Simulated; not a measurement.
Start from SrTiO3 in the cubic perovskite structure (space group Pm-3m, No. 221; a = 3.9364 Å). Axes: x, y, z lie along the cube axes.

The values are results of plane-wave PAW DFT at the PBE level (unnamed code 420 eV), no SOC, not measurements.

Strains are applied to the cell and any free atomic positions relax.

One change was made to it. Results:

```csv
quantity,base,after
energy relative to the base (free energy F),0 meV/atom,+6.3 meV/atom
"pressure (mean of the normal stresses, compression positive)",0.01 GPa,-3.69 GPa
smallest direct gap,2.20 eV,2.15 eV
```

**Question.** Which change produced these results?
(A) uniaxial strain ε_zz = +1.20 %
(B) uniaxial strain ε_zz = +1.80 %
(C) uniaxial strain ε_zz = +2.40 %

**Answer.** C, uniaxial strain ε_zz = +2.40 %. For comparison, the energy relative to the base in the other runs: uniaxial strain ε_zz = +1.20 % gives +1.6 meV/atom; uniaxial strain ε_zz = +1.80 % gives +3.6 meV/atom.

Whether these cells are dynamically stable was not tested. All final runs are without spin polarisation. Many cubic perovskites are stable only at high temperature; tilts and polar distortions were not tested.
